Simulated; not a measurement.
**A computed series for CsPbCl3: response to strain**

Start from CsPbCl3 in the cubic perovskite structure (space group Pm-3m, No. 221; a = 5.6188 Å). Axes: x, y, z lie along the cube axes.

Strains are applied to the cell and any free atomic positions relax.

The values are results of PBEsol, no spin-orbit coupling, not measurements.

Notes on the quantities. energy relative to the base: free energy F.

```csv
uniaxial strain ε_zz (%),energy relative to the base (meV/atom)
0,0.0
0.6,0.2
1.2,0.9
1.8,2.0
2.4,?
3,5.2
```

Question: Fit ΔE = Aε² + Bε³ (ε in %) to the rows shown and predict the withheld row.

Answer: Least squares on the printed values gives A = 0.666 and B = -0.029 meV/atom (largest residual 0.0 meV/atom); this predicts 3.4 meV/atom, and the run gives 3.4 meV/atom, in agreement.

Stability against distortions was not tested. Many cubic perovskites are stable only at high temperature; tilts and polar distortions were not tested. This is not the structure that CsPbCl3 has at room temperature and ambient pressure.
